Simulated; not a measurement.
## A computed series for Rh: response to strain

The parent structure is Rh in the fcc (Cu type) structure (space group Fm-3m, No. 225; a = 3.8320 Å; relaxed with 0.1 eV smearing). Axes: x, y, z lie along the cube axes.

Strains are applied to the cell and any free atomic positions relax; under biaxial strain the out-of-plane vector relaxes too.

All numbers come from PBE (PAW, no SOC).

Notes on the quantities. in-plane stress: mean in-plane stress (compression positive).

| change | ratio −ε⊥/ε∥ | in-plane stress |
|---|---|---|
| biaxial strain −3.00 %, plane normal [001], relaxed out of plane | 0.91 | +15.0 GPa |
| biaxial strain −2.50 %, plane normal [001], relaxed out of plane | 0.91 | +12.2 GPa |
| biaxial strain −2.00 %, plane normal [001], relaxed out of plane | 0.90 | +9.5 GPa |
| biaxial strain −1.50 %, plane normal [001], relaxed out of plane | 0.89 | +6.9 GPa |
| biaxial strain −0.50 %, plane normal [001], relaxed out of plane | – | +2.2 GPa |
| biaxial strain +1.00 %, plane normal [001], relaxed out of plane | 0.88 | … |
| biaxial strain +1.50 %, plane normal [001], relaxed out of plane | 0.88 | -5.9 GPa |
| biaxial strain +2.00 %, plane normal [001], relaxed out of plane | 0.88 | -7.6 GPa |
| biaxial strain +3.00 %, plane normal [001], relaxed out of plane | 0.88 | -10.7 GPa |

Q: Complete the table.

A: 
- biaxial strain +1.00 %, plane normal [001], relaxed out of plane, in-plane stress: -4.0 GPa

No phonon test of stability was made. The final runs are not spin-polarised. Rh lies near a magnetic instability that expansion can trigger; it was not tested.
